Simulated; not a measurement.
A 64-atom cell of N on the S site in zinc-blende ZnS, charge −1, off equilibrium (a step of a relaxation). The numbers are results of PBE, PAW (plane waves to 420 eV), not measurements. 2×2×2 shifted k-points, no spin polarisation. The relaxation began from host sites, with small random moves. Other starts of this defect can end lower.

```
64
Lattice="10.887 0.000 0.000 0.000 0.000 -10.887 0.000 10.887 0.000" Properties=species:S:1:pos:R:3 pbc="T T T"
Zn    -0.004    -0.004     0.007
Zn     0.036     2.744    -2.679
Zn     2.707     2.780     0.005
Zn     2.727     0.001    -2.729
N      1.399     4.103    -1.402
S      1.355     1.382    -4.139
S      4.025     1.353    -1.376
S      4.046     4.041    -4.106
Zn    -0.003     5.406     0.047
Zn    -0.008     8.169    -2.720
Zn     2.721     8.174    -0.004
Zn     2.696     5.413    -2.678
S      1.354     9.526    -1.367
S      1.354     6.843    -4.128
S      4.059     6.855    -1.384
S      4.091     9.527    -4.086
Zn    -0.003     0.001    -5.452
Zn     0.006     2.718    -8.171
Zn     2.720     2.716    -5.437
Zn     2.720    -0.009    -8.163
S      1.367     4.088    -6.801
S      1.418     1.341    -9.524
S      4.085     1.358    -6.796
S      4.039     4.072    -9.566
Zn    -0.007     5.448    -5.447
Zn    -0.005     8.161    -8.171
Zn     2.730     8.161    -5.444
Zn     2.720     5.439    -8.158
S      1.361     9.534    -6.800
S      1.404     6.767    -9.545
S      4.079     6.812    -6.808
S      4.091     9.524    -9.523
Zn     5.443    -0.009     0.001
Zn     5.450     2.726    -2.726
Zn     8.169     2.719    -0.008
Zn     8.168     0.008    -2.720
S      6.810     4.082    -1.354
S      6.807     1.367    -4.089
S      9.468     1.351    -1.352
S      9.555     4.043    -4.048
Zn     5.437     5.438     0.000
Zn     5.449     8.159    -2.722
Zn     8.157     8.163     0.003
Zn     8.162     5.437    -2.726
S      6.813     9.523    -1.362
S      6.809     6.802    -4.075
S      9.558     6.851    -1.381
S      9.534     9.531    -4.082
Zn     5.445    -0.009    -5.442
Zn     5.444     2.720    -8.174
Zn     8.161     2.726    -5.450
Zn     8.161     0.006    -8.170
S      6.806     4.090    -6.810
S      6.813     1.362    -9.529
S      9.521     1.368    -6.806
S      9.489     4.124    -9.548
Zn     5.448     5.440    -5.436
Zn     5.450     8.160    -8.169
Zn     8.173     8.162    -5.440
Zn     8.173     5.442    -8.161
S      6.800     9.530    -6.798
S      6.801     6.805    -9.535
S      9.519     6.801    -6.802
S      9.528     9.525    -9.535
```

Which atoms (counted from 1) feel the largest forces, and how much energy is released by the end of this relaxation?


```json
[
 {"atom": "Zn3", "Fx": "-1.46", "Fy": "0.98", "Fz": "-1.70", "size (eV/Å)": "2.44"},
 {"atom": "Zn9", "Fx": "1.37", "Fy": "-0.90", "Fz": "-1.73", "size (eV/Å)": "2.38"},
 {"atom": "Zn2", "Fx": "1.41", "Fy": "1.15", "Fz": "1.32", "size (eV/Å)": "2.25"},
 {"atom": "Zn12", "Fx": "-1.41", "Fy": "-1.24", "Fz": "1.10", "size (eV/Å)": "2.17"},
 {"atom": "S24", "Fx": "0.63", "Fy": "0.22", "Fz": "0.56", "size (eV/Å)": "0.87"},
 {"atom": "S8", "Fx": "0.47", "Fy": "0.43", "Fz": "0.12", "size (eV/Å)": "0.65"}
]
```
Relaxation lowers the energy by 2.16 eV.
